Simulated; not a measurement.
```xyz
32
Lattice="-5.5672 5.5681 5.5680 5.5674 -5.5671 5.5671 5.5660 5.5658 -5.5669" Properties=species:S:1:pos:R:3 pbc="T T T"
Ge     5.5532     2.7885    -2.8491
Ge     5.5989    -0.0475     0.0248
Si     5.5420    -2.7677     2.8119
Si     2.7984     5.5725    -2.7879
Si    -0.0070     0.0130    -0.0031
Ge     2.7445     2.8095     0.0106
Ge     2.7725    -0.0041     2.7418
Ge     5.6163     2.8265     2.7558
Si     2.7982    -2.8361     5.5786
Ge     0.0389     5.5653    -0.0012
Si     0.0092     2.7372     2.8257
Ge     2.7966     5.5779     2.7935
Si    -0.0454     0.0181     5.5652
Si     2.7724     2.8292     5.5789
Si    -2.8210     5.5369     2.8044
Si    -2.7659     2.7846     5.5529
Ge     1.3803    -1.4043     4.2199
Si     7.0105     1.3739     1.3975
Si     1.3924     4.1887    -1.4500
Si    -1.4034     1.3836     4.1768
Si     1.3336     1.3917     1.3906
Si     4.1881     4.2071     1.3707
Ge     4.1637     1.4350     4.1820
Si    -4.1576     4.2015     4.2195
Ge    -1.4006     4.1337     1.4332
Si     1.4345     6.9825     1.3613
Si     1.3989     4.1291     4.1663
Si     4.2025    -4.1588     4.2001
Ge     1.3710     1.4011     6.9711
Si     4.1493     4.2219    -4.2112
Ge     4.1539     1.3589    -1.4067
Si     4.1752    -1.4464     1.3942
```

The mixing enthalpy is taken against the end members in the diamond type, relaxed in the same cell and mesh.

Method: PBE (plane waves to 420 eV, PAW). Scalar-relativistic, without spin–orbit coupling; PBE gaps are too small against experiment. Its k-point mesh 3×3×3, Fermi–Dirac width 0.01 eV.

Problem. Give the composition and order of this alloy cell, and its volume, bond lengths, mixing enthalpy and gap.

Solution. A 32-atom cell of (Si,Ge) started in the diamond structure, site fractions Si 0.625, Ge 0.375, short-range order 0.00 in the first shell of the mixed sites (0 is random, a negative value favours unlike neighbours), space group P1 at the end.
| Quantity | Result |
|---|---|
| volume per atom | 21.57 Å³ |
| Ge–Si bonds | 2.423 Å on average, from 2.399 to 2.438 (30) |
| Si–Si bonds | 2.376 Å on average, from 2.357 to 2.392 (25) |
| Ge–Ge bonds | 2.469 Å on average, from 2.462 to 2.486 (9) |
| mixing enthalpy per site of the mixed sublattice | 15 meV |
| departure of the mean lattice parameter from Vegard's line | -0.2 % |
| PBE gap over the mesh and listed points off it | 0.57 eV |
